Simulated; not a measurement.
Base system: MgSe in the rock salt structure (space group Fm-3m, No. 225; a = 5.391 Å).

All numbers come from plane-wave PAW DFT at the LDA level (unnamed code 420 eV), spin-orbit coupling left out.

Strains are applied to the cell and any free atomic positions relax.

One change was made to it. Results:

The valley order (the lowest conduction-band minima on the path, energy above the VBM, named in the base's zone) changes from X along ⟨100⟩ 1.72 eV; Γ 2.60 eV to X along ⟨100⟩ 1.74 eV; Γ 2.71 eV; the energy increases by 1.0 meV/atom; the width of the top valence band goes up by 0.05 eV, from 2.68 eV to 2.73 eV.

Question: Name the change that was made.
A) isotropic strain −0.50 %
B) isotropic strain −2.00 %
C) isotropic strain −1.00 %
D) isotropic strain −2.50 %
E) isotropic strain +1.00 %

Answer: A, isotropic strain −0.50 %. For comparison, the valley order in the other runs: isotropic strain −1.00 % gives X along ⟨100⟩ 1.77 eV; Γ 2.82 eV; isotropic strain +1.00 % gives X along ⟨100⟩ 1.67 eV; Γ 2.40 eV; isotropic strain −2.50 % gives X along ⟨100⟩ 1.84 eV; Γ 3.16 eV; isotropic strain −2.00 % gives X along ⟨100⟩ 1.81 eV; Γ 3.04 eV.

Stability against distortions was not tested.
